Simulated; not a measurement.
Starting structure for a constructed model of the (100) surface of fcc Ag, a layer of Pd in place of the second plane (bottom of the slab: a bare face, its two planes held).

```xyz
6
Lattice="2.9334 0.0000 0.0000 0.0000 2.9334 0.0000 0.0000 0.0000 26.5000" Properties=species:S:1:pos:R:3 pbc="T T T"
Ag     1.4667     1.4667     8.1005
Ag     0.0000     0.0000    10.1747
Ag     1.4667     1.4667    12.2489
Ag     0.0000     0.0000    14.3231
Pd     1.4667     1.4667    16.3613
Ag     0.0000     0.0000    18.3995
```

These are PBE (plane waves to 420 eV, PAW) values and carry that method's errors.

Set-up: 6 atoms, 10.3 Å thick at the start (thin: gaps and levels are the slab's own); mesh 13x13x1; 0.1 eV smearing; dipole correction on; 2 atoms held, the rest relaxed; start symmetry kept, larger cells not searched; no spin, no spin-orbit, no U. Held atoms (counted from 1): 1, 2.

**Question.** Which atoms move most when this structure relaxes, how far, and what energy is gained?

**Answer.** the energy falls by 0.049 eV. It is one candidate, not shown to be the stable structure of the face. Moves over a fifth of the largest (Å, atoms counted from 1):

```csv
atom,Δx,Δy,Δz
Ag6,0.00,0.00,-0.23
Pd5,0.00,0.00,-0.11
```

Path of the relaxation:

| step | E − E_final (eV) | largest force component (eV/Å) |
|---|---|---|
| 1 | 0.049 | 0.440 |
| 2 | 0.010 | 0.266 |
| 3 | 0.000 | 0.010 |
| 4 | 0.000 | 0.010 |
